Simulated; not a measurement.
## CuI with two functionals, pressure 4.5 GPa

Base system: CuI in the zinc blende structure (space group F-43m, No. 216; a = 6.079 Å).

(Cell as relaxed with PBE.)

Levels (PAW): PBE (420 eV, scalar-relativistic without spin-orbit coupling); PBEsol (420 eV, scalar-relativistic without spin-orbit coupling).

Each level relaxes its own structure.

```tsv
base	PBE	PBEsol
volume per atom	28.09 Å³	26.19 Å³
lattice parameter a	6.079 Å	5.939 Å
band gap	1.10 eV	1.17 eV
```

One thing is altered: cell and atoms relaxed at a pressure of 4.5 GPa.

```json
[
 {"quantity": "shift of the gap caused by the change", "PBE": "+0.25 eV", "PBEsol": "+0.23 eV"},
 {"quantity": "hole mass (degenerate bands, along [100])", "PBE": "0.22, 0.62, 0.62 mₑ (at Γ)", "PBEsol": "0.20, 0.55, 0.55 mₑ (at Γ)"},
 {"quantity": "valley order (the lowest conduction-band minima on the path, energy above the VBM, named in the base's zone)", "PBE": "Γ 1.36 eV; L along ⟨111⟩ 2.21 eV; X along ⟨100⟩ 2.53 eV", "PBEsol": "Γ 1.40 eV; L along ⟨111⟩ 2.17 eV; X along ⟨100⟩ 2.31 eV"}
]
```

PBE's shift of the gap caused by the change lies 0.029 eV above PBEsol's; both order the valleys alike. Neither level is exact; PBEsol is the comparison here, not a measurement.

Spin-orbit coupling, missing from the scalar runs, can matter with I. Load acts through the strain it causes; cell and atoms are relaxed under it. Masses are band curvatures over ±0.01 Å⁻¹ around the edge. No phonon test of stability was made. Tetrahedral semiconductors of this kind turn to denser phases somewhere between about 1 and 50 GPa; those were not computed, so compressed cells here can lie past the real transition. All final runs are without spin polarisation.
